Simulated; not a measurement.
**Point defects in Ru**

Take an 8-atom supercell of Ru in the hcp (Mg type) structure (space group P6_3/mmc, No. 194) at its relaxed geometry as the base.

```
Ru
1.0
    5.44406     0.00000     0.00000
   -2.72203     4.71470     0.00000
    2.72203     4.71470     4.29074
Ru
8
Direct
  0.41667   0.58333   0.75000
  0.41667   0.08333   0.75000
  0.91667   0.58333   0.75000
  0.91667   0.08333   0.75000
  0.08333   0.91667   0.25000
  0.08333   0.41667   0.25000
  0.58333   0.91667   0.25000
  0.58333   0.41667   0.25000
```

One neutral defect a cell, atoms relaxed at fixed cell.

The values are results of plane-wave PAW DFT at the PBE level (unnamed code 420 eV), without spin-orbit coupling, earlier PAW set, not measurements.

```tsv
case	largest displacement of a host atom from its site in the perfect cell	pressure
perfect supercell	–	0.0 GPa
Ru vacancy, symmetric start	0.11 Å	-11.4 GPa
Os on a Ru site	0.01 Å	1.4 GPa
Li interstitial (started 1.73 Å from the nearest host atom)	0.16 Å	29.1 GPa
```

The cell is small, so the values are those of an ordered compound at a high defect concentration; dilute-limit values will differ. Defects with a symmetric start kept the site's symmetry and may sit on a saddle; the others started slightly shaken. All final runs are without spin polarisation.
